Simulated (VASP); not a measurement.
**Lattice constant a of bcc metals: r2SCAN against PBE**

VASP (plane waves, PAW); cells keep the symmetry of their structure type. Static lattice, each level at its own minimum.

Here x stands for PBE a and y for r2SCAN less PBE.

| solid | PBE a (Å) | r2SCAN less PBE (Å) | cut-off (eV) |
|---|---|---|---|
| Mo | 3.162 | -0.009 | 520 |
| W | 3.185 | -0.012 | 520 |
| Nb | 3.310 | -0.007 | 520 |
| Ta | 3.318 | -0.010 | 520 |
| Ba | 5.035 | ? | 520 |
| K | 5.287 | 0.066 | 520 |
| Rb | 5.667 | 0.078 | 520 |
| Cs | 6.162 | 0.125 | 520 |

Taking a straight line for y over the 7 complete rows: With u = x - 4.3, the rows have u = -1.1380, -1.1150, -0.9900, -0.9820, 0.9870, 1.3670, 1.8620. Means: u -0.0012857, y 0.0330. About the means, the sum of products is 0.44519 and the sum of squares of u is 10.793; the slope is their ratio. Least squares gives y = 0.0331 + 0.04125·u. Residuals (row less fit): 0.0048, 0.0009, 0.0007, -0.0026, -0.0078, -0.0115, 0.0151; standard error 0.0095 (degrees of freedom: 5). The slope is 0.0413 with a standard error of 0.0029.

Estimate the missing y (x = 5.035); what did the run itself give?

u = 0.7350, so y = 0.0331 + 0.04125 × 0.7350 = 0.0634 Å. The calculation gives 0.041 Å, 0.0224 Å below the prediction (16.4 % of the range of y in the table). The row lies between fitted rows. From the scatter of the fitted rows alone, a prediction at this place has a standard error of 0.0104 Å, so the miss is 2.2 times that.

The rows are a random draw from the solids of this series computed here; series whose standard error about the line passes 12 to 30 % of the range of y, or with no trend, aren't shown in this form.
